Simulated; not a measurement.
What La on a Zr site, symmetric start does to Zr

The reference is an 8-atom supercell of Zr in the hcp (Mg type) structure (space group P6_3/mmc, No. 194; a = 3.185 Å, c = 5.117 Å) at its relaxed geometry.

One thing is altered: a neutral La on a Zr site, symmetric start, atoms relaxed at fixed cell.

The values are results of PBEsol (plane waves to 420 eV, PAW, without spin-orbit coupling), earlier PAW set, not measurements. Γ-centred 9×9×9 mesh, Fermi–Dirac width 0.05 eV.

| quantity | base | changed | shift |
|---|---|---|---|
| pressure | 0.0 GPa | 4.2 GPa | +4.2 GPa |
| energy gained by relaxation | – | 0.11 eV | – |
| largest displacement of a host atom from its site in the perfect cell | – | 0.08 Å | – |
| mean distance from the defect site to its nearest host atoms | 5.95 bohr | 6.04 bohr | +0.09 bohr |

In so small a cell the defect repeats every few ångströms: this is an ordered compound, not a dilute defect. The defect started on the symmetric site and kept its symmetry, so it may sit on a saddle. The final runs are not spin-polarised. The defect cell is not spin-polarised.

The program is a first-principles code.
